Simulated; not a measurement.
```xyz
24
Lattice="3.9412 0.0000 0.0000 0.0000 3.9412 0.0000 0.0000 0.0000 37.2160" Properties=species:S:1:pos:R:3 pbc="T T T"
Y      0.0000     0.0000     0.2492
As     1.9706     1.9706     0.4620
Y      1.9706     1.9706     3.3508
As     0.0000     0.0000     3.2816
Y      0.0000     0.0000     6.2568
As     1.9706     1.9706     6.2788
Y      1.9706     1.9706     9.2279
As     0.0000     0.0000     9.2059
Y      0.0000     0.0000    12.1338
As     1.9706     1.9706    12.2030
Y      1.9706     1.9706    15.2355
As     0.0000     0.0000    15.0226
Ag     0.0000     0.0000    17.5773
Br     1.9706     1.9706    18.3361
Ag     1.9706     1.9706    21.8383
Br     0.0000     0.0000    21.5753
Ag     0.0000     0.0000    24.6009
Br     1.9706     1.9706    24.8186
Ag     1.9706     1.9706    28.0998
Br     0.0000     0.0000    27.8820
Ag     0.0000     0.0000    30.8624
Br     1.9706     1.9706    31.1254
Ag     1.9706     1.9706    35.1234
Br     0.0000     0.0000    34.3646
```

Method: PBE (plane waves to 420 eV, PAW). Scalar-relativistic, without spin–orbit coupling. Its k-point mesh 9×9×1, Fermi–Dirac width 0.05 eV.

Question: This cell holds two materials in layers. Name them, and give its gap.

Answer: A (001) superlattice of 6 layers of YAs and 6 of AgBr (both in the rock salt type), in-plane lattice that of BaO; the cell holds Y6As6Ag6Br6.
```
Property                                                                                                                                                                               Value
-----------------------------------------------------------------------  -------------------------------------------------------------------------------------------------------------------
strain of bulk YAs held on this lattice, in plane and along the normal                                                                                                 -4.31 %, then +1.20 %
strain of bulk AgBr held on this lattice, in plane and along the normal                                                                                                -4.56 %, then +6.85 %
PBE gap of the superlattice by band count                                                                                          none (the bands overlap), so that it is metallic at this level
band offsets                                                             not given, since the middle of a layer isn't like its bulk (the averaged potential bends, or planes rumple or pair)
```
